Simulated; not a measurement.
Start from Mg in the hcp (Mg type) structure (space group P6_3/mmc, No. 194; a = 3.175 Å, c = 5.163 Å; relaxed with 0.1 eV smearing). Axes: x lies along a and z along c of the hexagonal cell.

Method: PBEsol, spin-orbit coupling left out.

For the base:

The pressure is 0.0 GPa.

One thing is altered: uniaxial strain ε_xx = −2.50 %, all other strain components held at zero, atoms relaxed at fixed cell.

Task: What does the calculation give for the energy relative to the base after the change?

Result: The energy goes up by 3.2 meV/atom.

Task: What happens to the pressure?

Result: The pressure (mean of the normal stresses, compression positive) goes from zero to 1.0 GPa.

Whether these cells are dynamically stable was not tested.
